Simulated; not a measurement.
Start of a relaxation of BP 9R (hch) (a stacking that need not occur in nature):

```
CELL_PARAMETERS angstrom
      3.21624     0.00000     0.00000
     -1.60812     2.78535     0.00000
      0.00000     0.00000    23.63448
ATOMIC_POSITIONS crystal
  B  0.00000 0.00000 0.00000
  P  0.00000 0.00000 0.08333
  B  0.66667 0.33333 0.11111
  P  0.66667 0.33333 0.19444
  B  0.33333 0.66667 0.22222
  P  0.33333 0.66667 0.30556
  B  0.66667 0.33333 0.33333
  P  0.66667 0.33333 0.41667
  B  0.33333 0.66667 0.44444
  P  0.33333 0.66667 0.52778
  B  0.00000 0.00000 0.55556
  P  0.00000 0.00000 0.63889
  B  0.33333 0.66667 0.66667
  P  0.33333 0.66667 0.75000
  B  0.00000 0.00000 0.77778
  P  0.00000 0.00000 0.86111
  B  0.66667 0.33333 0.88889
  P  0.66667 0.33333 0.97222
```

Calculation: PBE (plane waves to 420 eV, PAW). No spin–orbit coupling. Its k-point mesh 9×9×2, Fermi–Dirac width 0.01 eV.

Held fixed: nothing of the cell; free forces relaxed under 0.01 eV/Å.

### Question
What does it relax into, and how much energy is released?

### Answer
The energy falls by 0.026 eV, and the end has space group R3m, which the start had and the run cannot lower.

```
CELL_PARAMETERS angstrom
      3.20486     0.00000     0.00000
     -1.60243     2.77549     0.00000
      0.00000     0.00000    23.78912
ATOMIC_POSITIONS crystal
  B  0.00000 0.00000 0.00009
  P  0.00000 0.00000 0.08362
  B  0.66667 0.33333 0.11151
  P  0.66667 0.33333 0.19412
  B  0.33333 0.66667 0.22187
  P  0.33333 0.66667 0.30546
  B  0.66667 0.33333 0.33342
  P  0.66667 0.33333 0.41695
  B  0.33333 0.66667 0.44484
  P  0.33333 0.66667 0.52745
  B  0.00000 0.00000 0.55521
  P  0.00000 0.00000 0.63880
  B  0.33333 0.66667 0.66675
  P  0.33333 0.66667 0.75028
  B  0.00000 0.00000 0.77817
  P  0.00000 0.00000 0.86078
  B  0.66667 0.33333 0.88854
  P  0.66667 0.33333 0.97213
```
